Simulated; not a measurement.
Start from LiCl in the rock salt structure (space group Fm-3m, No. 225; a = 5.150 Å). Axes: x, y, z lie along the cube axes.

Level of theory: PBE (PAW, no spin-orbit coupling).

Base values:

```
Property            Value
---------------  --------
Band gap          6.26 eV
Volume per atom  17.08 Å³
```

It is then changed as follows: tensile biaxial strain of 1.50 % in the plane normal to [001], as in epitaxy on a mismatched substrate; the out-of-plane cell vector and the atoms relax.

Task: What does the calculation give for the band gap after the change?

Result: The band gap decreases by 0.12 eV to 6.14 eV.

Task: What happens to the volume per atom?

Result: The volume per atom increases by 0.30 Å³, from 17.08 Å³ to 17.38 Å³.

Task: What does the calculation give for the in-plane stress after the change?

Result: The mean in-plane stress (compression positive) amounts to -0.7 GPa.

Whether these cells are dynamically stable was not tested.
